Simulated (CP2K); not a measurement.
**Convergence series on Cu4BaAs2 (R-3m, 7 atoms in the cell)**

```xyz
7
Lattice="8.5167 0.0000 0.0000 7.4642 4.1011 0.0000 7.4642 1.9155 3.6263" Properties=species:S:1:pos:R:3 pbc="T T T"
Cu     3.3714     0.8652     0.5215
Cu    20.0738     5.1514     3.1048
Cu    10.3698     2.6612     1.6039
Cu    13.0754     3.3555     2.0224
Ba     0.0000     0.0000     0.0000
As     5.7112     1.4656     0.8834
As    17.7339     4.5510     2.7429
```

Method: PBEsol, GPW, DZVP-MOLOPT-SR-GTH basis, GTH-PBE potentials (GTH_POTENTIALS) in CP2K 2026.2.

The starting cell comes from a database of published, mostly measured structures (it also holds non-ambient and calculated ones), without a prior relaxation at this level. Spin polarisation is off. Values carry the incompleteness of an atom-centred basis. The potentials were made for another functional than the one used. The run gives no clean gap (levels at the Fermi energy touch, overlap or are partly filled at this smearing), which alone does not show that the compound is a metal.

Held fixed: CUTOFF = 600 Ry; REL_CUTOFF = 50 Ry; SMEAR/METHOD = FERMI_DIRAC; ELECTRONIC_TEMPERATURE = 1160.45 K; XC_FUNCTIONAL = PBE:PBESOL; Cu/BASIS_SET = DZVP-MOLOPT-SR-GTH-q11; Cu/POTENTIAL = GTH-PBE-q11; Ba/BASIS_SET = DZVP-MOLOPT-SR-GTH-q10; Ba/POTENTIAL = GTH-PBE-q10; As/BASIS_SET = DZVP-MOLOPT-SR-GTH-q5; As/POTENTIAL = GTH-PBE-q5; METHOD = GPW; EPS_DEFAULT = 1e-10; NGRIDS = 5; SCF_GUESS = ATOMIC; EPS_SCF = 1e-07; MAX_SCF = 100; ADDED_MOS = 11; MIXING/METHOD = BROYDEN_MIXING.

One setting was refined from run 1 to run 5; energies are per atom, relative to the last run.

| run | ΔF (meV/atom) | pressure (GPa) | largest force (eV/Å) | iterations |
|---|---|---|---|---|
| 1 | 2533.4 | 28.91 | 4.316 | 28 |
| 2 | 174.2 | -2.00 | 1.065 | 20 |
| 3 | 60.3 | -2.10 | 0.429 | 19 |
| 4 | 13.8 | -1.69 | 0.176 | 19 |
| 5 | 0.00 | -1.72 | 0.159 | 19 |

Q: Which keyword was swept?

A: This is not unique; one that fits is KPOINTS/SCHEME, over default, MONKHORST-PACK 2 2 2, MONKHORST-PACK 3 3 3, MONKHORST-PACK 4 4 4, MONKHORST-PACK 5 5 5 (with GAMMA_CENTERED set for the even meshes). Without a gap these meshes are coarse: the last two still differ by 13.8 meV/atom.
